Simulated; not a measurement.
Band offset of MgSe/CaS (001) on BaO by the potential line-up, from a (001) superlattice of 6 layers of MgSe and 6 of CaS (both in the rock salt type), in-plane lattice that of BaO; the cell holds Mg6Se6Ca6S6. Offsets are the edge of CaS less that of MgSe.

Methods: PBE (plane waves to 420 eV, PAW); HSE06 (plane waves to 420 eV, PAW). Geometries and values that name no level are of the first. Scalar-relativistic, without spin–orbit coupling; PBE gaps are too small against experiment. Its k-point mesh 6×6×1, Fermi–Dirac width 0.01 eV. HSE06 ran on meshes of its own (5×5×4); its edges and gaps are taken over the mesh and over extra points off it, mostly where PBE has its edges.

| quantity (eV) | MgSe | CaS |
|---|---|---|
| valence edge over the bulk's mean potential (HSE06) | 1.933 | 2.317 |
| conduction edge over the same (HSE06) | 4.433 | 5.643 |

In the superlattice the mean electrostatic potential energy in CaS lies -1.379 eV against that in MgSe (PBE).

Q: Work out the offsets and the type of alignment.

A: Valence: 2.317 − (1.933) + (-1.379) = -0.99 eV. Conduction: 5.643 − (4.433) + (-1.379) = -0.17 eV. The junction is type II (staggered).
